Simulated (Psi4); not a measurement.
Psi4 1.11, TPSS/def2-svp: Ca(F)(NMe2)(OH2)2 (C[N](C)[Ca](<-[OH2])(<-[OH2])[F]), 17 atoms. The geometry is a generated start, not checked to be a minimum at this level.

| Property | Result |
|---|---|
| task | energy |
| method | tpss |
| basis | def2-svp |
| memory | 3 GB |
| maxiter | 100 |
| keys of the molecule block | symmetry c1 |
| scf_type | df (default) |
| e_convergence | 1e-06 (default) |
| d_convergence | 1e-06 (default) |
| dft_radial_points | 75 (default) |
| dft_spherical_points | 302 (default) |
| basis functions | 158 |
| grid points | 360347 |

```xyz
17

Ca    -1.5668     0.5482    -0.0224
F     -1.0961     1.7629     1.3952
N      0.1601    -0.7165    -0.1027
C      1.3823    -0.1010     0.3544
C      0.4257    -1.5156    -1.2723
H      2.1094    -0.8678     0.6616
H      1.8820     0.5093    -0.4322
H      1.1730     0.5389     1.2153
H      0.7800    -0.9212    -2.1399
H      1.2091    -2.2608    -1.0591
H     -0.4786    -2.0500    -1.5679
O     -0.6872     2.3685    -1.1531
H      0.2365     2.0868    -1.2114
H     -0.7605     2.7016    -0.2417
O     -1.9607    -0.8289     1.7764
H     -1.7073    -0.0686     2.3202
H     -1.1006    -1.1858     1.4797
```

With the defaults (diis = true, scf_initial_accelerator = adiis, damping_percentage = 0, diis_max_vecs = 10, guess = auto, which took SAD) it converges in 11 SCF iterations. One run each on 2 threads, with these changes:
- diis_max_vecs = 3
- damping_percentage = 20
- guess = sadno
- guess = sap
- scf_initial_accelerator = ediis
- diis_max_vecs = 20
- diis = false, scf_initial_accelerator = none, damping_percentage = 60
- guess = core
- guess = sapgau

Which runs fail or end elsewhere than the default run?

No convergence: diis = false, scf_initial_accelerator = none, damping_percentage = 60 (the run ends without SCF convergence in 100 iterations). The rest reach the solution of the defaults.

```tsv
setting	SCF iterations	end
the defaults	11	same solution
scf_initial_accelerator = ediis	11	same solution
diis_max_vecs = 20	11	same solution
guess = sadno	11	same solution
guess = sapgau	11	same solution
guess = sap	12	same solution
guess = core	16	same solution
diis_max_vecs = 3	19	same solution
damping_percentage = 20	22	same solution
diis = false, scf_initial_accelerator = none, damping_percentage = 60	100	no convergence
```

1 further run of the study ended by our limits or in an error and is left out.
